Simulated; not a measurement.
Consider this model of amorphous Ge$_{18}$Ga$_{4}$Se$_{42}$. The frame is taken from the quench, at a set temperature of 300 K (mean kinetic temperature of the stretch 296 K), run with the CHGNet potential and a short-range wall. The volume is set by the preparation, not predicted. It is a model cell: composition and starting density were chosen by hand, and all elements were melted together. Levels lie close to the Fermi energy in this frame, and no moments were tried. The stretch lasted under a few ps.

```
Ga2Ge9Se21
1.0
   12.27591     0.00000     0.00000
    0.00000    12.27591     0.00000
    0.00000     0.00000    12.27591
Ge Ga Se
18 4 42
Direct
  0.79670   0.10446   0.29269
  0.68225   0.78354   0.31945
  0.60695   0.32989   0.49986
  0.51018   0.00631   0.42325
  0.49027   0.54328   0.48155
  0.34173   0.03762   0.77874
  0.52303   0.22967   0.14421
  0.16110   0.63494   0.20848
  0.31067   0.60597   0.64743
  0.03306   0.29149   0.84485
  0.58888   0.19271   0.77943
  0.58510   0.88992   0.80839
  0.88991   0.65143   0.30538
  0.81948   0.41745   0.78346
  0.20842   0.45903   0.91409
  0.02639   0.19389   0.21151
  0.41891   0.51313   0.12066
  0.83620   0.95499   0.91560
  0.16805   0.98585   0.98508
  0.64219   0.69279   0.05618
  0.06509   0.71277   0.86191
  0.09755   0.88377   0.63405
  0.67838   0.25707   0.29121
  0.87209   0.05261   0.75330
  0.30312   0.60216   0.43184
  0.94756   0.32505   0.66222
  0.82349   0.75710   0.45839
  0.13775   0.03821   0.76488
  0.98449   0.72085   0.67709
  0.37859   0.33979   0.22284
  0.75767   0.87757   0.71338
  0.66136   0.33382   0.88331
  0.41232   0.35022   0.50795
  0.75514   0.59018   0.75592
  0.69780   0.49542   0.46343
  0.40769   0.47607   0.91891
  0.07983   0.57064   0.01639
  0.32517   0.70171   0.12780
  0.72989   0.97392   0.42068
  0.95187   0.18100   0.38728
  0.88831   0.36086   0.95904
  0.50197   0.62535   0.66661
  0.86804   0.08989   0.11487
  0.21165   0.89764   0.46742
  0.58872   0.54014   0.17665
  0.48351   0.03424   0.23694
  0.01561   0.86586   0.98306
  0.03746   0.77540   0.25749
  0.50349   0.74872   0.91025
  0.17779   0.24994   0.96049
  0.73150   0.84156   0.14016
  0.80382   0.66956   0.92844
  0.95163   0.48583   0.38392
  0.35951   0.00205   0.96850
  0.13368   0.47250   0.73142
  0.24957   0.74850   0.78824
  0.16360   0.06788   0.17319
  0.04370   0.97840   0.46622
  0.50530   0.79709   0.39262
  0.62791   0.04337   0.92373
  0.12822   0.45510   0.31125
  0.39461   0.22001   0.73875
  0.68804   0.20125   0.61264
  0.46320   0.91547   0.65735
```

Calculation: PBE-D3(BJ), scalar-relativistic without spin-orbit coupling, PAW (unnamed code default set, large-core Se) (plane waves to 420 eV). Sampling: one k-point at (1/4, 1/4, 1/4); Fermi-Dirac width 0.05 eV; no spin polarisation. One k-point is coarse where levels lie close to the Fermi energy, as here: forces can move by some tenths of an eV/Å on a denser mesh.

Q: What static pressure (without the ions' kinetic part) does the frame have on this sampling and cutoff?

A: -0.52 GPa

Q: Predict the force on each atom.

A: 
| atom | Fx | Fy | Fz |
|---|---|---|---|
| Ge1 | -0.40 | 0.00 | 0.22 |
| Ge2 | 0.02 | 1.13 | 0.71 |
| Ge3 | -0.53 | -0.53 | -0.95 |
| Ge4 | 0.42 | -0.03 | 0.32 |
| Ge5 | -0.15 | 0.02 | 0.37 |
| Ge6 | -0.11 | -0.52 | -0.45 |
| Ge7 | 0.46 | -1.02 | 0.13 |
| Ge8 | -0.24 | -0.01 | -0.46 |
| Ge9 | -1.10 | 0.31 | 0.53 |
| Ge10 | -0.54 | 0.46 | -0.14 |
| Ge11 | -0.69 | -0.31 | 0.41 |
| Ge12 | -0.11 | 0.20 | -0.05 |
| Ge13 | -0.22 | 0.18 | -0.80 |
| Ge14 | -0.11 | -1.54 | 0.49 |
| Ge15 | 0.61 | -0.44 | -0.15 |
| Ge16 | -0.14 | 0.79 | -1.61 |
| Ge17 | -1.91 | -0.46 | -1.01 |
| Ge18 | -0.53 | -0.76 | 0.70 |
| Ga19 | -0.13 | 0.27 | 0.02 |
| Ga20 | -0.34 | -0.30 | -1.14 |
| Ga21 | 0.42 | 0.20 | -0.38 |
| Ga22 | 0.08 | -0.55 | 0.83 |
| Se23 | -0.40 | 0.91 | 0.40 |
| Se24 | -0.14 | 0.01 | -0.95 |
| Se25 | -0.14 | 0.46 | 0.47 |
| Se26 | -0.73 | -0.12 | -0.02 |
| Se27 | -0.23 | -0.76 | 0.26 |
| Se28 | 0.34 | 0.05 | -0.34 |
| Se29 | 0.29 | 0.68 | -0.20 |
| Se30 | -0.67 | 1.00 | -0.10 |
| Se31 | 0.89 | 0.32 | 0.09 |
| Se32 | -0.49 | 0.32 | -0.06 |
| Se33 | 1.19 | 0.60 | -0.01 |
| Se34 | -0.07 | 1.38 | 0.10 |
| Se35 | -0.20 | 0.27 | 0.41 |
| Se36 | -0.37 | -0.01 | 0.70 |
| Se37 | -0.26 | -0.07 | 0.05 |
| Se38 | 0.35 | -0.78 | 0.51 |
| Se39 | -0.26 | 0.36 | -0.12 |
| Se40 | -0.19 | 0.11 | 1.12 |
| Se41 | 1.13 | 0.16 | -0.24 |
| Se42 | -0.10 | -0.52 | -0.29 |
| Se43 | -0.02 | 0.23 | -0.01 |
| Se44 | 1.31 | -0.63 | 0.27 |
| Se45 | 2.03 | 0.66 | 0.22 |
| Se46 | -0.43 | 0.69 | -1.33 |
| Se47 | 0.28 | -0.55 | 0.26 |
| Se48 | 0.59 | -0.52 | 0.02 |
| Se49 | 0.29 | -0.66 | 0.55 |
| Se50 | 0.34 | 0.64 | 0.21 |
| Se51 | 0.11 | 0.11 | 0.16 |
| Se52 | 0.06 | -0.44 | 0.15 |
| Se53 | 0.69 | -0.72 | 0.30 |
| Se54 | 0.27 | -0.12 | 0.25 |
| Se55 | 0.91 | -0.23 | 0.30 |
| Se56 | 0.32 | 0.05 | -0.30 |
| Se57 | 0.83 | -0.59 | 0.01 |
| Se58 | -1.45 | 0.06 | -0.25 |
| Se59 | -0.25 | -0.29 | -0.01 |
| Se60 | -0.75 | 0.80 | -0.63 |
| Se61 | -0.17 | 0.26 | -0.34 |
| Se62 | 0.29 | -0.06 | 0.11 |
| Se63 | 0.75 | -0.90 | -0.12 |
| Se64 | -0.70 | 0.73 | 0.83 |
(forces in eV/Å)
